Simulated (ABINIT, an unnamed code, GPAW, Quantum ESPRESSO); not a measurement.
One structure in several programs: YSi₃Ir (I4mm, 5 atoms in the cell)

Self-consistent single point.

```
CELL_PARAMETERS angstrom
     -2.13281     2.13281     4.99720
      2.13281    -2.13281     4.99720
      2.13281     2.13281    -4.99720
ATOMIC_POSITIONS crystal
  Y  0.99834 0.99834 0.00000
  Si 0.41432 0.41432 0.00000
  Si 0.26467 0.76467 0.50000
  Si 0.76467 0.26467 0.50000
  Ir 0.65201 0.65201 0.00000
```

Shared settings, as the unnamed code writes them: kpoints.mp_grid.grid = 5 5 5; scf.occupations.method = fermi_dirac; scf.occupations.width = 0.0073 Ry. Potentials and cutoffs stand in the table.

```tsv
code	model	pressure (GPa)	largest force (eV/Å)	cutoff
ABINIT	PBEsol, norm-conserving pseudopotentials (PseudoDojo nc-sr-04 PBEsol standard)	-10.15	0.427	36 Ha
Quantum ESPRESSO	PBEsol, GBRV 1.5 ultrasoft (PBESOL) pseudopotentials	-10.33	0.420	40 Ry
unnamed code	PBEsol, PAW files made with PBE	-10.14	0.437	30.9 Ry
GPAW	PBEsol, GPAW PAW datasets PBEsol (made by gpaw-setup)	-9.87	0.431	600 eV
```

Size of the force on each atom (eV/Å): Sizes of forces hide their directions.

```tsv
code	Y1	Si2	Si3	Si4	Ir5
ABINIT	0.096	0.427	0.334	0.334	0.337
Quantum ESPRESSO	0.101	0.420	0.325	0.325	0.331
unnamed code	0.100	0.437	0.337	0.337	0.337
GPAW	0.104	0.431	0.316	0.316	0.303
```

On the unnamed code's run: spin-orbit coupling is off. Spin polarisation is off.

The spread over the programs that give each value: pressure within 0.46 GPa; largest force within 0.017 eV/Å.

The unnamed code's pressure is given at a fixed set of plane waves, as the other plane-wave codes print theirs.

On the base mesh (9 9 9) the same programs gave: the unnamed code pressure -10.03 GPa; Quantum ESPRESSO pressure -10.22 GPa; ABINIT pressure -10.05 GPa; GPAW pressure -9.77 GPa. The forces are not converged at 5 5 5: in the unnamed code, the force on Si2 falls from 0.437 to 0.299 eV/Å on the 9 9 9 mesh, a far larger change than the spread between the programs.

The starting cell comes from a database of computed structures (which also holds hypothetical and non-ambient phases and stackings), without a prior relaxation at this level. Its lattice was rescaled by a random factor within 2.5 % of one.

Keys are those of the unnamed code.
